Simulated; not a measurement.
System: antifluorite Li₂Te. Method: B3LYP (VWN-RPA form) (PAW).

The input as run:

Input:
```yaml
crystal:
  lattice:
    - [0.0, 3.2584, 3.2584]
    - [3.2584, 0.0, 3.2584]
    - [3.2584, 3.2584, 0.0]
  atoms:
    - { symbol: Li, position: [0.25, 0.25, 0.25] }
    - { symbol: Li, position: [0.75, 0.75, 0.75] }
    - { symbol: Te, position: [0.0, 0.0, 0.0] }
basis:
  ecutwfc: 460
  ecutrho_ratio: 4
  xc_grid: 2
kpoints:
  mp_grid: { grid: [8, 8, 8] }
hamiltonian:
  xc: b3lyp
  dispersion: none
  pseudopotentials: { kind: paw }
scf:
  occupations: { method: fermi_dirac, width: 0.01 }
  convergence: { dr2_threshold: 0.0000000003 }
output:
  forces: true
  stress: true
  eigenvalues: true
```

Q: How many irreducible k-points, plane waves at Γ does the program set up, and what pressure does the run end with?

A: 29 irreducible k-points, 1471 plane waves at Γ; P = 0.46 GPa, so the cell is compressed and would expand at this level.

Output (set-up and result lines):

```
WARN output.stress: scf.exx.energy_threshold = 1e-6 eV is looser than the 3e-8 eV advised for a stress under a hybrid functional (1e-8 eV for each atom of the …
Crystal: 3 atoms, lattice volume = 69.190 Å³
Basis set: ecut = 460 eV, 1471 PW (Γ), exchange–correlation on 72×72×72 points (8 copies of the dense FFT grid, shifted against one another)
Bands: 15, of which v1, the nominal top of the filled ones, is band 11 counted from 1 (10 counted from 0)
Symmetry: 48 space group operations
Space group: Fm-3m (ITA 225), of the structure as read, at distance tolerance 4.1e-5 Å
k-points: 29 of 512
Functional: x = 0.1 slater + 0.9 b88, c = 0.19 vwn_rpa + 0.81 lyp, warm-up for x = 0.08 slater + 0.72 b88 + 0.2 exact, c = 0.19 vwn_rpa + 0.81 lyp
SCF iter   1: F=—  HF=-7405.522142 eV  |F-HF|=—  |Δ(HF+E_count)|=         —  Δρ=3.45e-3  dr2=1.33e-2
SCF iter   2: F=-7405.517341 eV  HF=-7405.517651 eV  |F-HF|=3.10e-4  |Δ(HF+E_count)|=   4.49e-3  Δρ=9.93e-4  dr2=3.04e-4
Crystal: 3 atoms, lattice volume = 69.190 Å³
Initial density: handed on by an earlier stage of this run
Functional: x = 0.08 slater + 0.72 b88 + 0.2 exact, c = 0.19 vwn_rpa + 0.81 lyp
  ...
Crystal: 3 atoms, lattice volume = 69.190 Å³
SCF iter   5: F=—  HF=-7409.281826 eV  |F-HF|=—  |Δ(HF+E_count)|=   1.76e-8  Δρ=7.49e-7  dr2=1.08e-9
SCF iter   6: F=-7409.281826 eV  HF=-7409.281826 eV  |F-HF|=1.00e-11  |Δ(HF+E_count)|=  3.84e-10  Δρ=8.48e-8  dr2=1.00e-10
SCF 3 converged in 6 iterations: F = -7409.281826 eV  dr2 = 1.00e-10
Free energy (F): -7409.281826 eV
Internal energy: -7409.281826 eV  (E = F + TS)
E sigma→0 (E₀):  -7409.281826 eV
Fermi energy:    5.157642 eV
--- Forces (eV/Å), atoms counted from 1 ---
  atom   1  Li    -0.00000000     0.00000000    -0.00000000
  atom   2  Li     0.00000000     0.00000000     0.00000000
  atom   3  Te    -0.00000000     0.00000000     0.00000000
--- Stress (GPa, compression-positive) ---
        0.463062      -0.000000       0.000000
       -0.000000       0.463062      -0.000000
       -0.000000      -0.000000       0.463062
  P = ⅓ Tr σ = 0.4631 GPa (4.631 kbar)
```

The PAW data were made under PBE.

Note: cell and atoms aren't relaxed at this level (pressure 0.5 GPa).
